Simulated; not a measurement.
Rock-salt ZrN, treated with r²SCAN50 (plane waves, PAW).

The input as run:

Input:
```yaml
crystal:
  lattice:
    - [0.0, 2.2316539404, 2.2316539404]
    - [2.2316539404, 0.0, 2.2316539404]
    - [2.2316539404, 2.2316539404, 0.0]
  atoms:
    - { symbol: Zr, position: [0.0, 0.0, 0.0] }
    - { symbol: N, position: [0.5, 0.5, 0.5] }
basis:
  ecutwfc: 520
  ecutrho_ratio: 4
  xc_grid: 3
kpoints:
  mp_grid: { grid: [10, 10, 10] }
hamiltonian:
  xc: r2scan50
  dispersion: none
  pseudopotentials: { kind: paw }
scf:
  occupations: { method: fermi_dirac, width: 0.05 }
  convergence: { dr2_threshold: 0.0000000002 }
output:
  forces: true
  stress: true
  eigenvalues: true
```

Output (set-up and result lines):

```
WARN output.stress: scf.exx.energy_threshold = 1e-6 eV is looser than the 2e-8 eV advised for a stress under a hybrid functional (1e-8 eV for each atom of the …
Crystal: 2 atoms, lattice volume = 22.229 Å³
Basis set: ecut = 520 eV, 609 PW (Γ), exchange–correlation on 72×72×72 points (27 copies of the dense FFT grid, shifted against one another)
Bands: 13, of which v1, the nominal top of the filled ones, is band 9 counted from 1 (8 counted from 0)
Symmetry: 48 space group operations
Space group: Fm-3m (ITA 225), of the structure as read, at distance tolerance 2.8e-5 Å
k-points: 47 of 1000
Functional: x = r2scan, c = r2scan; τ floored in thin density (d = 2e-4 eV/Å³), warm-up for x = 0.5 r2scan + 0.5 exact, c = r2scan; τ floored in thin density (d = 2e-4 eV/Å³)
SCF iter   1: F=—  HF=-4583.491798 eV  |F-HF|=—  |Δ(HF+E_count)|=         —  Δρ=1.19e-2  dr2=3.37e-2  dr2_τ=1.44e-1
SCF iter   2: F=—  HF=-4583.584664 eV  |F-HF|=—  |Δ(HF+E_count)|=   9.29e-2  Δρ=7.64e-3  dr2=1.18e-2  dr2_τ=3.01e-4
  ...
SCF 1 converged in 9 iterations: F = -4583.583633 eV  dr2 = 4.22e-11
Crystal: 2 atoms, lattice volume = 22.229 Å³
Initial density: handed on by an earlier stage of this run
Functional: x = 0.5 r2scan + 0.5 exact, c = r2scan; τ floored in thin density (d = 2e-4 eV/Å³)
SCF 2 converged in 8 iterations: F = -4581.695426 eV  dr2 = 7.03e-11
Crystal: 2 atoms, lattice volume = 22.229 Å³
SCF 3 converged in 6 iterations: F = -4581.732296 eV  dr2 = 3.60e-11
Crystal: 2 atoms, lattice volume = 22.229 Å³
Crystal: 2 atoms, lattice volume = 22.229 Å³
SCF iter   7: F=—  HF=-4581.734454 eV  |F-HF|=—  |Δ(HF+E_count)|=   4.61e-9  Δρ=1.32e-6  dr2=2.10e-10  dr2_τ=1.84e-11
SCF iter   8: F=-4581.734454 eV  HF=-4581.734454 eV  |F-HF|=9.09e-13  |Δ(HF+E_count)|=  2.46e-11  Δρ=2.27e-7  dr2=7.73e-12  dr2_τ=6.91e-13
SCF 5 converged in 8 iterations: F = -4581.734454 eV  dr2 = 7.73e-12
Free energy (F): -4581.734454 eV
Internal energy: -4581.733735 eV  (E = F + TS)
E sigma→0 (E₀):  -4581.734095 eV
Fermi energy:    19.985463 eV
--- Forces (eV/Å), atoms counted from 1 ---
  atom   1  Zr    -0.00000000     0.00000000     0.00000000
  atom   2  N      0.00000000    -0.00000000     0.00000000
--- Stress (GPa, compression-positive) ---
       17.305287      -0.000000       0.000000
       -0.000000      17.305287       0.000000
       -0.000000       0.000000      17.305287
  P = ⅓ Tr σ = 17.3053 GPa (173.053 kbar)
```

The cell is one volume of an energy–volume scan, off the minimum.

The PAW data were made under PBE.

Note: the run warned that the count of filled bands differs between k points.

Computing time: very roughly 2.2 core-minutes.
